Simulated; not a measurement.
Base system: ZnGeP₂ in the chalcopyrite structure (space group I-42d, No. 122; a = 5.3740 Å, c = 10.6255 Å). Axes: x, y, z lie along a, b, c of the conventional cell.

Level of theory: plane-wave PAW DFT at the LDA level (unnamed code 420 eV), no SOC.

Base values:

* **Shortest interatomic distance**: 2.317 Å
* **Smallest direct gap**: 1.18 eV
* **Valence-band top at Γ**: 0.00, -0.07, -0.07 eV
* **Band gap**: 1.00 eV
* **Pressure**: -0.01 GPa

The change: the cell is compressed by 1.50 % along z with no lateral relaxation, atoms relaxed at fixed cell.

Question: Estimate the effect on the shortest interatomic distance, smallest direct gap, valence-band top at Γ, band gap and pressure.

Answer: The shortest interatomic distance shrinks by 0.011 Å to 2.306 Å; the smallest direct gap drops by 0.16 eV to 1.02 eV; the valence-band top at Γ (three highest levels, from the VBM) becomes 0.00, -0.15, -0.15 eV (base: 0.00, -0.07, -0.07 eV); the band gap shrinks by 0.05 eV to 0.95 eV; the pressure (mean of the normal stresses, compression positive) grows by 1.384 GPa, from -0.01 GPa to 1.38 GPa.

The cells carry an imposed strain or load. No phonon test of stability was made.
